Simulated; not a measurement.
How far PBE and r2SCAN part for ZrO2, pressure 9 GPa

Start from ZrO2 in the fluorite structure (space group Fm-3m, No. 225; a = 5.116 Å).

(Cell as relaxed with PBE.)

Levels (PAW, earlier PAW set): PBE (420 eV, scalar-relativistic without spin-orbit coupling); r2SCAN (500 eV, no SOC).

Each level relaxes its own structure.

```csv
base,PBE,r2SCAN
volume per atom,11.16 Å³,10.98 Å³
lattice parameter a,5.116 Å,5.089 Å
band gap,3.32 eV,3.89 eV
```

One thing is altered: a hydrostatic pressure of 9 GPa.

```json
[
 {"quantity": "smallest direct gap", "PBE": "3.88 eV", "r2SCAN": "___"},
 {"quantity": "lattice parameter a", "PBE": "5.056 Å", "r2SCAN": "___"},
 {"quantity": "electron mass (degenerate bands, along [100])", "PBE": "0.48, 2.0 mₑ (at Γ)", "r2SCAN": "___"},
 {"quantity": "valley order (the lowest conduction-band minima on the path, energy above the VBM, named in the base's zone)", "PBE": "Γ 3.42 eV; X along ⟨100⟩ 3.88 eV; a point along ⟨110⟩, about 0.8 Å⁻¹ from Γ 3.88 eV; L along ⟨111⟩ 4.08 eV", "r2SCAN": "___"}
]
```

Problem. Given the PBE results, estimate those of r2SCAN.

Solution. 
- smallest direct gap, r2SCAN: 4.42 eV
- lattice parameter a, r2SCAN: 5.034 Å
- electron mass (degenerate bands, along [100]), r2SCAN: 0.51, 2.0 mₑ (at Γ)
- valley order (the lowest conduction-band minima on the path, energy above the VBM, named in the base's zone), r2SCAN: Γ 3.99 eV; a point along ⟨110⟩, about 0.8 Å⁻¹ from Γ 4.41 eV; X along ⟨100⟩ 4.42 eV; L along ⟨111⟩ 4.63 eV

PBE's smallest direct gap lies 0.54 eV below r2SCAN's; PBE's lattice parameter a lies 0.022 Å above r2SCAN's (0.4 %); both put the lowest valley at Γ and the one at L above those at X and along ⟨110⟩, which lie within about 0.01 eV of each other at either level, too close to rank. Neither level is exact; r2SCAN is the comparison here, not a measurement.

Load acts through the strain it causes; cell and atoms are relaxed under it. Masses are band curvatures over ±0.01 Å⁻¹ around the edge. Whether these cells are dynamically stable was not tested. No other phases were tried under pressure. This is not the structure that ZrO2 has at room temperature and ambient pressure.
